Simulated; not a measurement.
Unnamed-code run on TaCu3Se3S (R3m, 8 atoms in the cell): self-consistent single point.

Level of theory: PBEsol, default PAW files made with PBE (plane waves; the unnamed code).

The change in words: lattice scaled by 0.98; kpoints.mp_grid.grid: 5 5 5 → 12 12 12. Reference geometry:
```xyz
8
Lattice="3.9738 2.2943 3.2958 -3.9738 2.2943 3.2958 0.0000 -4.5885 3.2958" Properties=species:S:1:pos:R:3 pbc="T T T"
Ta     0.0000     0.0000     9.9328
Cu     1.9525     1.1273     1.6817
Cu    -1.9525     1.1273     1.6817
Cu     0.0000    -2.2546     1.6817
Se     0.0000     2.2692     5.7891
Se    -1.9652    -1.1346     5.7891
Se     1.9652    -1.1346     5.7891
S      0.0000     0.0000     2.3109
```

Reference input (self-consistent single point, DFT, PBEsol, plane waves, default PAW files made with PBE): basis.ecutwfc = 420 eV; kpoints.mp_grid.grid = 5 5 5; hamiltonian.xc = pbesol; hamiltonian.pseudopotentials = {kind: paw} (the program's default PAW files); scf.occupations.method = fixed. This run's input differs from it in these lines:

Unnamed-code input:
```diff
@@ -3,14 +3,14 @@
   lattice:
-    - [3.973793, 2.294270, 3.295813]
-    - [-3.973793, 2.294270, 3.295813]
-    - [0.000000, -4.588541, 3.295813]
+    - [3.894317, 2.248385, 3.229897]
+    - [-3.894317, 2.248385, 3.229897]
+    - [0.000000, -4.496770, 3.229897]
   atoms:
-    - { symbol: Ta, position_ang: [0.000000, -0.000001, 9.932793] }
-    - { symbol: Cu, position_ang: [1.952543, 1.127301, 1.681656] }
-    - { symbol: Cu, position_ang: [-1.952543, 1.127301, 1.681656] }
-    - { symbol: Cu, position_ang: [-0.000000, -2.254603, 1.681656] }
-    - { symbol: Se, position_ang: [0.000000, 2.269193, 5.789096] }
-    - { symbol: Se, position_ang: [-1.965180, -1.134598, 5.789096] }
-    - { symbol: Se, position_ang: [1.965180, -1.134598, 5.789096] }
-    - { symbol: S, position_ang: [-0.000000, -0.000000, 2.310892] }
+    - { symbol: Ta, position_ang: [0.000000, 0.000000, 9.734138] }
+    - { symbol: Cu, position_ang: [1.913492, 1.104755, 1.648023] }
+    - { symbol: Cu, position_ang: [-1.913492, 1.104755, 1.648023] }
+    - { symbol: Cu, position_ang: [0.000000, -2.209510, 1.648023] }
+    - { symbol: Se, position_ang: [0.000000, 2.223810, 5.673314] }
+    - { symbol: Se, position_ang: [-1.925876, -1.111905, 5.673314] }
+    - { symbol: Se, position_ang: [1.925876, -1.111905, 5.673314] }
+    - { symbol: S, position_ang: [0.000000, -0.000000, 2.264675] }
 basis:
@@ -18,3 +18,3 @@
 kpoints:
-  mp_grid: { grid: [5, 5, 5] }
+  mp_grid: { grid: [12, 12, 12] }
 hamiltonian:
```

Output (repeated stretches shortened):

```
SCF iter   1: F=—  HF=-46734.398267 eV  |F-HF|=—  |Δ(HF+E_count)|=         —  Δρ=1.11e-2  dr2=1.69e-1  ethr=1.77e-3  ⟨swp⟩=5.0  Hψ=45385  notcnv=0  defer=1966
all-band conjugate gradients solve this SCF's bands
preconditioner: auto → Resta (q_TF=auto, 2.589 Å⁻¹)
SCF iter   2: F=—  HF=-46734.400440 eV  |F-HF|=—  |Δ(HF+E_count)|=   2.17e-3  Δρ=1.10e-2  dr2=1.38e-1  ethr=1.36e-4  ⟨swp⟩=2.1  Hψ=28205  notcnv=0  defer=1874
   [... lines left out ...]
SCF iter   6: F=—  HF=-46734.369648 eV  |F-HF|=—  |Δ(HF+E_count)|=   4.44e-5  Δρ=3.97e-5  dr2=5.40e-6  ethr=4.69e-8  ⟨swp⟩=2.0  Hψ=18645  notcnv=0  defer=1314
SCF iter   7: F=—  HF=-46734.369651 eV  |F-HF|=—  |Δ(HF+E_count)|=   3.32e-6  Δρ=3.42e-5  dr2=2.04e-6  ethr=4.36e-9  ⟨swp⟩=2.0  Hψ=22122  notcnv=0  defer=1314
SCF iter   8: F=—  HF=-46734.369652 eV  |F-HF|=—  |Δ(HF+E_count)|=   6.71e-7  Δρ=1.01e-5  dr2=2.04e-7  ethr=1.65e-9  ⟨swp⟩=2.0  Hψ=17956  notcnv=0  defer=1314
SCF iter   9: F=-46734.369652 eV  HF=-46734.369652 eV  |F-HF|=4.37e-9  |Δ(HF+E_count)|=   2.96e-8  Δρ=5.79e-6  dr2=3.72e-8  ethr=8.06e-11  ⟨swp⟩=11.1  Hψ=69055  notcnv=0
SCF 1 converged in 9 iterations: F = -46734.369652 eV  dr2 = 3.72e-8
Free energy (F): -46734.369652 eV
Internal energy: -46734.369652 eV  (E = F + TS)
E sigma→0 (E₀):  -46734.369652 eV
Fermi energy:    8.841400 eV
--- Forces (eV/Å), atoms counted from 1 ---
  atom   1  Ta    -0.00000000    -0.00000000    -1.58984386
  atom   2  Cu     0.09621825     0.05555163     0.01746223
  atom   3  Cu    -0.09621825     0.05555163     0.01746223
  atom   4  Cu     0.00000000    -0.11110326     0.01746223
  atom   5  Se    -0.00000000    -0.48910433    -0.04380595
  atom   6  Se     0.42357678     0.24455217    -0.04380595
  atom   7  Se    -0.42357678     0.24455217    -0.04380595
  atom   8  S      0.00000000    -0.00000000     1.66889954
--- Stress (GPa, compression-positive) ---
        2.010321       0.000000       0.000000
        0.000000       2.010321       0.000000
        0.000000       0.000000       4.380069
  P = ⅓ Tr σ = 2.8002 GPa (28.002 kbar)
  The stress holds the Pulay correction. Without it, at fixed plane waves, as pw.x and ABINIT print it: P = 2.7601 GPa
```

The run converged in 9 iterations. Against the reference run the free energy is nearly the same (within 1 meV/atom), the pressure goes from -2.51 to 2.80 GPa, the largest force goes from 1.251 to 1.669 eV/Å and the gap on the mesh goes from 1.741 to 1.630 eV. That fall in the gap isn't the effect of compression alone: the 12 × 12 × 12 mesh holds zone-boundary points, where the band edges lie, and the 5 × 5 × 5 mesh misses them. At Γ the gap widens on compression.

The starting cell comes from a database of computed structures (which also holds hypothetical and non-ambient phases and stackings), without a prior relaxation at this level. Its lattice was rescaled by up to half a per cent. One atom was moved a little off its site on purpose. For this run, on top of that: lattice scaled by 0.98. Spin-orbit coupling is off. Forces in this geometry exceed 1 eV/Å. The unnamed code's pressure includes its estimate of the finite-basis (Pulay) stress.

Cost on one core of a shared machine: roughly 4 min.
